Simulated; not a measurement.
A periodic model of liquid or glassy (it is in mid-quench) Si$_{48}$Ge$_{24}$: The frame is taken from the quench, at a set temperature of 765 K (mean kinetic temperature of the ramp that ends there 868 K), run with the CHGNet potential and a short-range wall. The volume is set by the preparation, not predicted. It is a model cell: composition and starting density were chosen by hand, and all elements were melted together. Levels lie close to the Fermi energy in this frame, and no moments were tried. The stretch lasted under a few ps.

```xyz
72
Lattice="11.7182 0.0000 0.0000 0.0000 11.7182 0.0000 0.0000 0.0000 11.7182" Properties=species:S:1:pos:R:3 pbc="T T T"
Si     4.8563    11.2328     3.4537
Si     0.8742     6.4259     5.3659
Si     4.1206     1.6813     7.8543
Si     4.4997     5.5248    10.0344
Si     4.8613    10.7299     8.1018
Si     9.5442     6.4827     0.4210
Si     3.5792    11.7015     6.1212
Si     6.0828     1.4415     4.1339
Si     9.6435     1.2730     1.3518
Si     4.6740     0.9756    10.1906
Si    11.0285     0.1390     9.7912
Si     8.0594     5.0482     5.8521
Si     7.6736     9.6988     0.7950
Si     1.7096     9.3284     1.6799
Si     1.4483     5.7267     1.2041
Si     5.9486     7.3162     9.9099
Si    11.5387     5.2203     7.0201
Si     4.3805     2.1701     5.5864
Si     7.9961     9.2441     3.1160
Si     8.9384    11.3857     3.0935
Si     1.3456     4.0790     4.5908
Si     7.2830     6.3348     3.9385
Si     1.1515     4.6875    10.0885
Si     8.8636     0.3649    10.9490
Si     8.2102     1.2253     4.7180
Si     2.4908     1.9562     2.4457
Si     8.5808     5.5105     2.3884
Si     0.1127     8.7956    10.3627
Si     5.0725     7.3253     4.1036
Si     1.2455    10.5889    11.4971
Si     0.9700     2.3820    10.5972
Si     1.8648     9.3496     8.5781
Si     9.3259     6.2391     7.2776
Si     7.9332     0.1978     6.9504
Si    10.5657     7.8331     5.9771
Si     3.8631     5.3458     0.7679
Si     3.4433     3.9954     3.7895
Si     2.9229     7.8576     5.8619
Si     6.8506     1.9790     8.0327
Si     0.0760     6.5787    11.0752
Si     0.6618     3.7707     2.2691
Si     6.8761     1.8338    10.4591
Si     5.4094    10.0083     1.3772
Si     9.4996     3.2361     5.0027
Si     9.4204     9.7708    10.2208
Si    10.0425     3.2183     2.5771
Si     0.2571    11.4990     7.6344
Si     5.9241     9.3938     4.4287
Ge     1.5319    10.0822     6.1155
Ge     9.7877     2.1493     9.3667
Ge     0.5912     0.9765     0.8509
Ge     1.1880     7.2941     2.8476
Ge     4.4804     7.4648     1.7072
Ge     6.7895     9.9215     6.6435
Ge    11.0579     9.4020     2.4491
Ge     9.6907    10.0614     7.6734
Ge     5.7061     4.0098     7.0456
Ge     3.6711     6.9344     7.9834
Ge     3.7262    10.8310    11.3299
Ge     3.2424     2.7700    11.4601
Ge     4.1838     8.9057     9.6522
Ge     8.3845     5.6173     9.3675
Ge     4.8317     2.7276     2.0764
Ge    11.4136     2.6917     6.4255
Ge     9.4704     7.4217     3.8658
Ge     6.4162     4.7006     1.5078
Ge     7.2980     7.3359     0.0496
Ge     1.0575     6.6562     8.6004
Ge     6.4189     4.0843    10.3464
Ge     1.3955     1.7817     8.3465
Ge     2.1273    11.7023     3.7855
Ge    10.2948     4.3617    10.4280
```

These are PBE, scalar-relativistic without spin-orbit coupling (plane waves to 420 eV, PAW) values and carry that method's errors. Sampling: one k-point at (1/4, 1/4, 1/4); Fermi-Dirac width 0.1 eV; no spin polarisation. One k-point is coarse where levels lie close to the Fermi energy, as here: forces can move by some tenths of an eV/Å on a denser mesh.

Q: What static pressure (without the ions' kinetic part) does the frame have on this sampling and cutoff?

A: -1.02 GPa

Q: What forces act on the atoms?

A: 
| atom | Fx | Fy | Fz |
|---|---|---|---|
| Si1 | -0.54 | -0.19 | -0.13 |
| Si2 | 1.04 | 0.73 | -0.90 |
| Si3 | -0.26 | -0.40 | 1.40 |
| Si4 | -0.80 | -0.52 | 0.54 |
| Si5 | 0.22 | 0.26 | -0.67 |
| Si6 | 0.46 | -0.54 | -0.51 |
| Si7 | 0.19 | -0.88 | 0.16 |
| Si8 | -1.72 | -0.03 | -0.87 |
| Si9 | 0.40 | -1.50 | 0.15 |
| Si10 | 0.05 | 0.49 | -0.70 |
| Si11 | 0.64 | -0.82 | 0.53 |
| Si12 | -0.95 | -1.18 | -1.09 |
| Si13 | 0.20 | -0.15 | -0.12 |
| Si14 | 0.51 | 0.39 | 0.79 |
| Si15 | 0.62 | -1.08 | -1.24 |
| Si16 | 0.49 | -0.12 | -0.81 |
| Si17 | -1.26 | -0.76 | 0.96 |
| Si18 | 0.09 | 1.36 | -1.28 |
| Si19 | -0.56 | 0.49 | 0.02 |
| Si20 | 0.66 | 0.74 | -0.43 |
| Si21 | -1.61 | 0.37 | 0.21 |
| Si22 | -1.74 | -0.04 | 2.08 |
| Si23 | -0.05 | -0.08 | -0.18 |
| Si24 | -0.88 | 0.52 | 0.99 |
| Si25 | 1.52 | -0.47 | 1.05 |
| Si26 | -0.71 | 0.79 | -0.78 |
| Si27 | 2.24 | -1.77 | -1.50 |
| Si28 | -0.20 | 0.94 | -0.48 |
| Si29 | -0.91 | -0.86 | 0.14 |
| Si30 | 0.19 | 0.16 | -0.36 |
| Si31 | -0.48 | -0.12 | 0.53 |
| Si32 | -0.53 | -0.31 | 0.31 |
| Si33 | 1.25 | 0.40 | -0.11 |
| Si34 | 0.61 | 0.61 | -0.72 |
| Si35 | 0.26 | 0.36 | 0.50 |
| Si36 | -0.47 | -0.41 | -0.92 |
| Si37 | 1.36 | -0.56 | 0.50 |
| Si38 | -0.13 | -0.40 | -0.76 |
| Si39 | -0.05 | 0.11 | 0.60 |
| Si40 | -0.40 | -0.06 | 0.96 |
| Si41 | -0.05 | -0.39 | 0.69 |
| Si42 | 0.65 | -1.69 | -0.67 |
| Si43 | -0.90 | 0.05 | -0.12 |
| Si44 | -0.65 | -0.15 | -0.67 |
| Si45 | 0.47 | -0.03 | 0.07 |
| Si46 | -0.25 | 1.45 | 0.56 |
| Si47 | -0.39 | -0.42 | 0.08 |
| Si48 | 0.88 | 0.72 | 0.13 |
| Ge49 | 0.42 | -0.33 | -0.45 |
| Ge50 | -0.74 | 0.54 | -0.98 |
| Ge51 | -0.85 | 0.18 | 0.20 |
| Ge52 | -0.12 | 0.78 | 1.43 |
| Ge53 | 0.30 | 1.31 | 0.38 |
| Ge54 | -0.81 | -0.68 | 0.65 |
| Ge55 | -0.51 | 0.08 | 0.04 |
| Ge56 | -0.19 | 0.39 | -0.25 |
| Ge57 | 0.58 | 0.16 | 0.07 |
| Ge58 | -0.33 | -0.51 | 0.45 |
| Ge59 | 0.10 | -0.79 | 0.55 |
| Ge60 | 0.48 | -0.07 | 0.37 |
| Ge61 | -0.59 | 0.89 | -0.30 |
| Ge62 | -0.63 | 0.15 | 0.73 |
| Ge63 | 0.57 | -0.25 | 0.47 |
| Ge64 | 0.90 | 0.80 | -0.11 |
| Ge65 | 0.77 | 0.54 | -0.43 |
| Ge66 | -0.57 | 0.58 | -1.10 |
| Ge67 | 0.27 | 0.35 | 0.92 |
| Ge68 | 0.43 | 0.23 | -0.31 |
| Ge69 | 0.21 | 1.32 | 0.09 |
| Ge70 | 1.03 | 0.28 | -1.06 |
| Ge71 | 0.66 | -1.06 | -0.16 |
| Ge72 | 0.09 | 0.13 | 0.87 |
(forces in eV/Å)
